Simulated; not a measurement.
Start of a relaxation of (BeTe)5/(MgS)4 zinc blende (111) superlattice on BeTe (MgS held in this type, which need not be the stable form):

```yaml
crystal:
  lattice:
    - [4.00496, 0.00000, 0.00000]
    - [-2.00248, 3.46840, 0.00000]
    - [0.00000, 0.00000, 29.58628]
  atoms:
    - { symbol: Be, position: [0.00000, 0.00000, 0.00000] }
    - { symbol: Te, position: [0.00000, 0.00000, 0.08289] }
    - { symbol: Be, position: [0.33333, 0.66667, 0.11052] }
    - { symbol: Te, position: [0.33333, 0.66667, 0.19341] }
    - { symbol: Be, position: [0.66667, 0.33333, 0.22104] }
    - { symbol: Te, position: [0.66667, 0.33333, 0.30393] }
    - { symbol: Be, position: [0.00000, 0.00000, 0.33156] }
    - { symbol: Te, position: [0.00000, 0.00000, 0.41445] }
    - { symbol: Be, position: [0.33333, 0.66667, 0.44208] }
    - { symbol: Te, position: [0.33333, 0.66667, 0.52497] }
    - { symbol: Mg, position: [0.66667, 0.33333, 0.55277] }
    - { symbol: S, position: [0.66667, 0.33333, 0.63666] }
    - { symbol: Mg, position: [0.00000, 0.00000, 0.66462] }
    - { symbol: S, position: [0.00000, 0.00000, 0.74851] }
    - { symbol: Mg, position: [0.33333, 0.66667, 0.77647] }
    - { symbol: S, position: [0.33333, 0.66667, 0.86035] }
    - { symbol: Mg, position: [0.66667, 0.33333, 0.88832] }
    - { symbol: S, position: [0.66667, 0.33333, 0.97220] }
```

These are PBE (plane waves to 420 eV, PAW) values and carry that method's errors. Scalar-relativistic, without spin–orbit coupling. Its k-point mesh 9×9×1, Fermi–Dirac width 0.01 eV.

Held fixed: cell quantities a, b, angles; free forces relaxed under 0.02 eV/Å.

Q: What does it relax into, and how much energy is released?

A: The energy falls by 0.864 eV, and the end has space group P3m1, which the start had and the run cannot lower.

```yaml
crystal:
  lattice:
    - [4.00496, 0.00000, 0.00000]
    - [-2.00248, 3.46840, 0.00000]
    - [0.00000, 0.00000, 29.78437]
  atoms:
    - { symbol: Be, position: [0.00000, 0.00000, 0.99664] }
    - { symbol: Te, position: [0.00000, 0.00000, 0.07855] }
    - { symbol: Be, position: [0.33333, 0.66667, 0.10591] }
    - { symbol: Te, position: [0.33333, 0.66667, 0.18813] }
    - { symbol: Be, position: [0.66667, 0.33333, 0.21567] }
    - { symbol: Te, position: [0.66667, 0.33333, 0.29787] }
    - { symbol: Be, position: [0.00000, 0.00000, 0.32545] }
    - { symbol: Te, position: [0.00000, 0.00000, 0.40769] }
    - { symbol: Be, position: [0.33333, 0.66667, 0.43488] }
    - { symbol: Te, position: [0.33333, 0.66667, 0.51673] }
    - { symbol: Mg, position: [0.66667, 0.33333, 0.56199] }
    - { symbol: S, position: [0.66667, 0.33333, 0.64445] }
    - { symbol: Mg, position: [0.00000, 0.00000, 0.67280] }
    - { symbol: S, position: [0.00000, 0.00000, 0.75537] }
    - { symbol: Mg, position: [0.33333, 0.66667, 0.78380] }
    - { symbol: S, position: [0.33333, 0.66667, 0.86638] }
    - { symbol: Mg, position: [0.66667, 0.33333, 0.89472] }
    - { symbol: S, position: [0.66667, 0.33333, 0.97773] }
```
